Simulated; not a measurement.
# Effect of uniaxial stress, 2 GPa compression along x on CsI

Consider CsI in the CsCl type structure (space group Pm-3m, No. 221; a = 4.6669 Å). Axes: x, y, z lie along the cube axes.

Perturbation: uniaxial stress, 2 GPa compression along x, with the cell and atoms free to relax against it.

The values are results of an electronic-structure code, PBE, PAW, cutoff 420 eV, without spin-orbit coupling, not measurements. Γ-centred 7×7×7 mesh, Fermi–Dirac width 0.05 eV.

```tsv
quantity	base	changed	shift
volume per atom	50.82 Å³	47.94 Å³	-2.88 Å³
space group	Pm-3m (No. 221)	P4/mmm (No. 123)	–
shortest interatomic distance	4.042 Å	3.973 Å	-0.069 Å
energy relative to the base (free energy F)	0 meV/atom	+26 meV/atom	+26 meV/atom
band gap	3.69 eV	3.37 eV	-0.314 eV
gap character	–	indirect, M → Γ	–
smallest direct gap	3.78 eV	3.44 eV	-0.34 eV
electron mass	0.29 mₑ (at Γ)	0.34 mₑ along x, 0.29 mₑ across (at Γ)	–
valley order (the lowest conduction-band minima on the path, energy above the VBM, named in the base's zone)	Γ 3.69 eV; M along ⟨110⟩ 4.26 eV	Γ 3.37 eV; M along [011] 3.77 eV; M along [101] 3.96 eV	–
strain response (xx, yy, zz)	–	(−8.51, +1.54, +1.54) %	–
```

Final structure:

```yaml
crystal:
  lattice:
    - [4.26992, 0.00000, 0.00000]
    - [0.00000, 4.73877, 0.00000]
    - [0.00000, 0.00000, 4.73877]
  atoms:
    - { symbol: Cs, position: [0.00000, 0.00000, 0.00000] }
    - { symbol: I, position: [0.50000, 0.50000, 0.50000] }
```

Spin-orbit coupling, missing from the scalar runs, can matter with I. Effective masses come from finite differences of ±0.01 Å⁻¹. Beyond what the load breaks, stability against distortions was not tested. Labels are those of the standard path for the cell's own space group.
